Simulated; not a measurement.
The parent structure is TlBr in the zinc blende structure (space group F-43m, No. 216; a = 7.311 Å; a hypothetical phase, not in the database extracts checked).

The change: a negative pressure, −2 GPa.

Levels (PAW): PBEsol (420 eV, no SOC); PBEsol+SOC (420 eV, with spin-orbit coupling).

The geometry is relaxed with PBEsol. The soft lattice stretches very far under this tension, from a = 7.311 Å to 8.280 Å, so the levels below are those of a strongly expanded crystal.

- PBEsol pressure: -20.0 kbar
- PBEsol lowest conduction level above the VBM at special points: X 3.15 eV; U 3.49 eV; K 3.49 eV; L 3.71 eV
- PBEsol smallest direct gap: 3.22 eV

With PBEsol+SOC at the same geometry, the pressure is nearly the same (-20.0 kbar against -20.5 kbar); the lowest conduction level above the VBM at special points changes from X 3.15 eV; U 3.49 eV; K 3.49 eV; L 3.71 eV to X 2.77 eV; U 2.86 eV; K 2.86 eV; L 3.12 eV; the smallest direct gap shrinks by 0.37 eV (3.22 eV → 2.85 eV).

Single points use the geometry relaxed with PBEsol. Differences between runs with and without spin-orbit coupling are approximate. Spin-orbit coupling, missing from the scalar runs, can matter with Tl. Load acts through the strain it causes; cell and atoms are relaxed under it. Stability against distortions was not tested.
